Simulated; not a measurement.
Structures of equal composition on the (111) surface of fcc Ag: a layer of V in place of the second plane; a layer of V in place of the third plane. The slabs share one bottom face, and each structure is named by its start. These are constructed structures in small cells; real faces may alloy, dewet or reconstruct in larger ones, and not all known structures of the face are among them. Slabs of about 12 Å, Fermi-Dirac smearing of 0.1 eV. Bottom of the slabs: a bare face, its two planes held. Relaxed from the named starts with such symmetry as they have, on meshes of like density; energies extrapolated to zero smearing; spin only where a row says so; no spin-orbit coupling, no U. Brackets mark spin-polarised runs, whose order is one that fits the cell.

These are PBE (plane waves to 420 eV, PAW) values and carry that method's errors.

Task: Rank these by energy per 1x1 cell (lowest first), as PBE gives it.

Result: a layer of V in place of the third plane (0.000 eV [spin, 0.7 μB a cell]), a layer of V in place of the second plane (0.075 eV [spin, 1.0 μB a cell])
